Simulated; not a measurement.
Worked example: self-consistent single point of MgSc3Ru2 (P4/mmm, 6 atoms in the cell) in the unnamed code.

Method: LDA (PW92), PAW files made with PBE (plane waves; the unnamed code).

```xyz
6
Lattice="3.2680 0.0000 0.0000 0.0000 3.2680 0.0000 0.0000 0.0000 10.9243" Properties=species:S:1:pos:R:3 pbc="T T T"
Mg     1.6340     1.6340     5.4621
Sc     0.0000     0.0000     0.0000
Sc     0.0000     0.0000     7.8059
Sc     0.0000     0.0000     3.1183
Ru     1.6340     1.6340     9.2568
Ru     1.6340     1.6340     1.6675
```

Reference input (self-consistent single point, DFT, PBEsol, plane waves, PAW files made with PBE): kpoints.mp_grid.grid = 7 7 3; hamiltonian.xc = pbesol; hamiltonian.pseudopotentials = {kind: paw} (an earlier, softer set of the program's PAW files); scf.occupations.method = fermi_dirac; scf.occupations.width = 0.1 eV. This run's input differs from it in these lines:

Unnamed-code input:
```diff
@@ -15,3 +15,3 @@
 hamiltonian:
-  xc: pbesol
+  xc: lda
   pseudopotentials: { paw: { folder: ./paw }, kind: paw }
```

The program printed (abridged):

```
SCF iter   1: F=—  HF=-19707.358444 eV  |F-HF|=—  |Δ(HF+E_count)|=         —  Δρ=3.04e-1  dr2=4.18e2  ethr=3.10e-3  ⟨swp⟩=6.5  Hψ=3300  notcnv=0
all-band conjugate gradients solve this SCF's bands
preconditioner: auto → Kerker (q_TF=auto, 2.535 Å⁻¹)
SCF iter   2: F=—  HF=-19689.282341 eV  |F-HF|=—  |Δ(HF+E_count)|=    1.81e1  Δρ=6.61e-2  dr2=2.94e1  ethr=3.10e-3  ⟨swp⟩=4.2  Hψ=2338  notcnv=0
   [... lines left out ...]
SCF iter   7: F=—  HF=-19687.848806 eV  |F-HF|=—  |Δ(HF+E_count)|=   5.47e-5  Δρ=1.59e-4  dr2=5.43e-5  ethr=6.04e-7  ⟨swp⟩=2.1  Hψ=1309  notcnv=0
SCF iter   8: F=—  HF=-19687.848800 eV  |F-HF|=—  |Δ(HF+E_count)|=   6.94e-6  Δρ=4.93e-5  dr2=9.62e-6  ethr=7.24e-8  ⟨swp⟩=2.2  Hψ=1233  notcnv=0
SCF iter   9: F=—  HF=-19687.848798 eV  |F-HF|=—  |Δ(HF+E_count)|=   1.18e-6  Δρ=1.56e-5  dr2=5.98e-7  ethr=1.28e-8  ⟨swp⟩=2.0  Hψ=1450  notcnv=0
SCF iter  10: F=-19687.848798 eV  HF=-19687.848798 eV  |F-HF|=1.70e-8  |Δ(HF+E_count)|=   1.27e-7  Δρ=3.83e-6  dr2=2.36e-8  ethr=1.33e-10  ⟨swp⟩=8.7  Hψ=3814  notcnv=0
SCF 1 converged in 10 iterations: F = -19687.848798 eV  dr2 = 2.36e-8
Free energy (F): -19687.848798 eV
Internal energy: -19687.725142 eV  (E = F + TS)
E sigma→0 (E₀):  -19687.786970 eV
Entropy (-TS):   -0.123656 eV (-20.609 meV/atom)
Fermi energy:    11.731585 eV
--- Forces (eV/Å), atoms counted from 1 ---
  atom   1  Mg     0.00000000    -0.00000000     0.00000000
  atom   2  Sc    -0.00000000    -0.00000000     0.00000000
  atom   3  Sc     0.00000000     0.00000000     0.60769460
  atom   4  Sc     0.00000000     0.00000000    -0.60769460
  atom   5  Ru    -0.00000000     0.00000000    -0.07075929
  atom   6  Ru    -0.00000000     0.00000000     0.07075929
--- Stress (GPa, compression-positive) ---
       -8.893587       0.000000       0.000000
        0.000000      -8.893587       0.000000
        0.000000       0.000000      -8.693689
  P = ⅓ Tr σ = -8.8270 GPa (-88.270 kbar)
  The stress holds the Pulay correction. Without it, at fixed plane waves, as pw.x and ABINIT print it: P = -8.8770 GPa
```

The run converged in 10 iterations. Against the reference run the pressure goes from -5.47 to -8.83 GPa and the largest force goes from 0.408 to 0.608 eV/Å.

The starting cell comes from a database of computed structures (which also holds hypothetical and non-ambient phases and stackings), without a prior relaxation at this level. Its lattice was rescaled by a random factor within 2.5 % of one. Spin polarisation is off. With a pressure of about -9 GPa the cell is away from its equilibrium volume at this level. The unnamed code's pressure includes its estimate of the finite-basis (Pulay) stress.
